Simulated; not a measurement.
Data:

```
GeSe
1.0
   10.96143     0.00000     0.00000
    0.00000     3.87567     0.00000
    0.00000     0.00000     4.43211
Ge Se
4 4
Direct
  0.12324   0.25000   0.11389
  0.37676   0.75000   0.61389
  0.87676   0.75000   0.88611
  0.62324   0.25000   0.38611
  0.85451   0.25000   0.49850
  0.64549   0.75000   0.99850
  0.14549   0.75000   0.50150
  0.35451   0.25000   0.00150
```

A single point on GeSe, its geometry relaxed with PBE-D3(BJ).

Method: DFT with PBE, PAW potentials and a 420 eV plane-wave cutoff, spin-orbit coupling included. k-mesh 3×9×8 (Γ-centred); smearing 0.05 eV (Fermi–Dirac).

Predict the band gap.

0.71 eV.

What is the computed gap character?

Indirect, Γ–Z (67 % along) → Γ–Z (a fraction 0.17 along, almost level with Γ).

What is the computed width of the top valence band?

1.50 eV.

What is the computed smallest direct gap?

0.91 eV.

Single points use the geometry relaxed with PBE-D3(BJ). No phonon test of stability was made. The cell is GeSe in the GeS type structure (space group Pnma, No. 62; layered, stacked along the Cartesian x axis).
